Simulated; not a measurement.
A structure of arsenene on arsenene on arsenene on arsenene (facing atoms over hollows or bridges; arsenene a predicted or substrate-bound sheet, here free) off equilibrium:

```xyz
8
Lattice="3.5718 0.0000 0.0000 -1.7859 3.0933 0.0000 0.0000 0.0000 33.6500" Properties=species:S:1:pos:R:3 pbc="T T T"
As     0.0000     2.0622     9.0000
As     1.7859     1.0311    10.4000
As     0.0000     2.0622    13.7500
As     1.7859     1.0311    15.1500
As     0.0000     2.0622    18.5000
As     1.7859     1.0311    19.9000
As     0.0000     2.0622    23.2500
As     1.7859     1.0311    24.6500
```

The numbers are results of PBE+D3(BJ) (plane waves to 420 eV, PAW), not measurements. Spin–orbit coupling is left out. Its k-point mesh 9×9×1, Fermi–Dirac width 0.01 eV. A dipole correction is on.

### Question
What forces act on the atoms (eV/Å, in the order given)?

### Answer
```
atom     Fx     Fy      Fz
----  -----  -----  ------
As1   0.000  0.000   0.063
As2   0.000  0.000   0.035
As3   0.000  0.000  -0.003
As4   0.000  0.000   0.009
As5   0.000  0.000  -0.009
As6   0.000  0.000   0.003
As7   0.000  0.000  -0.035
As8   0.000  0.000  -0.063
```
